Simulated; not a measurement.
Consider Fe in the bcc (W type) structure (space group Im-3m, No. 229; a = 2.787 Å; ferromagnetic).

The other end (x = 1) is Cr in the bcc (W type) structure (space group Im-3m, No. 229; non-magnetic): 11.14 Å³/atom, gap zero.

Method: PBEsol (PAW; 420 eV plane waves; scalar-relativistic without spin-orbit coupling).

Before the change:

* **Largest site moment**: 2.12 μB

It is then changed as follows: a fraction x = 0.25 of the Fe sites is given to Cr, ordered in a cell of 4 atoms (starting symmetry Immm) and fully relaxed.

Starting cell:

```
CrFe3
1.0
    0.00000     0.00000    -2.79385
   -2.79385     2.79385     0.00000
    4.19077     1.39692     1.39692
Cr Fe
1 3
Direct
  0.00000   0.00000   0.00000
  0.50000   0.50000   0.00000
  0.25000   0.75000   0.50000
  0.75000   0.25000   0.50000
```

**Question.** How does this affect the deviation of the volume from the linear and largest site moment?

**Answer.** The deviation of the volume from the linear (Vegard-type) interpolation amounts to 0.0 %; the largest site moment drops by 0.06 μB to 2.06 μB.

The magnetic state is the one reached from the starting moments; the real material's order can differ, and small cells can't hold many antiferromagnetic ones. These are small ordered cells, not random alloys; other orderings at the same x differ. Stability against distortions was not tested. In CrFe3 the Cr moment (0.66 μB) ended antiparallel to the Fe moments. In pure Cr the starting moment died away; another magnetic solution may exist. Spin-polarised in the final run: CrFe3 and base; the other runs are not. Real Cr is antiferromagnetic at low temperature and ambient pressure, an order that this cell doesn't hold.
